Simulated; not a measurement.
# PbTiO3: pressure series

The parent structure is PbTiO$_{3}$ in the cubic perovskite structure (space group Pm-3m, No. 221).

```cif
data_O3PbTi
_chemical_formula_sum 'Pb1 Ti1 O3'
_space_group_name_H-M_alt 'P 1'
_space_group_IT_number 1
_cell_length_a 3.93551
_cell_length_b 3.93551
_cell_length_c 3.93551
_cell_angle_alpha 90.000
_cell_angle_beta 90.000
_cell_angle_gamma 90.000
loop_
_space_group_symop_operation_xyz
  'x, y, z'
loop_
_atom_site_label
_atom_site_type_symbol
_atom_site_fract_x
_atom_site_fract_y
_atom_site_fract_z
_atom_site_occupancy
Pb1 Pb 0.00000 0.00000 0.00000 1
Ti1 Ti 0.50000 0.50000 0.50000 1
O1 O 0.00000 0.50000 0.50000 1
O2 O 0.50000 0.50000 0.00000 1
O3 O 0.50000 0.00000 0.50000 1
```

Cell and atoms are relaxed at each pressure.

Computed with Kohn–Sham DFT with the r2SCAN functional, run with PAW and 500 eV plane waves, no spin-orbit coupling, earlier PAW set.

```
case              band gap  shortest interatomic distance
----------------  --------  -----------------------------
base               1.93 eV                        1.968 Å
pressure −2 GPa    1.94 eV                              ?
pressure −1 GPa    1.93 eV                              ?
pressure 1.8 GPa         ?                        1.962 Å
pressure 4.2 GPa         ?                        1.954 Å
pressure 9 GPa     1.87 eV                        1.940 Å
pressure 18 GPa    1.80 eV                        1.917 Å
pressure 30 GPa    1.71 eV                        1.891 Å
pressure 45 GPa    1.58 eV                        1.863 Å
pressure 60 GPa    1.46 eV                        1.840 Å
```

Complete the table.


- pressure −2 GPa, shortest interatomic distance: 1.975 Å
- pressure −1 GPa, shortest interatomic distance: 1.971 Å
- pressure 1.8 GPa, band gap: 1.92 eV
- pressure 4.2 GPa, band gap: 1.90 eV

Spin-orbit coupling, missing from the scalar runs, can matter with Pb. Load acts through the strain it causes; cell and atoms are relaxed under it. Stability against distortions was not tested. Competing high-pressure phases were not computed. All final runs are without spin polarisation. Many cubic perovskites are stable only at high temperature; tilts and polar distortions were not tested. This is not the structure that PbTiO3 has at room temperature and ambient pressure.
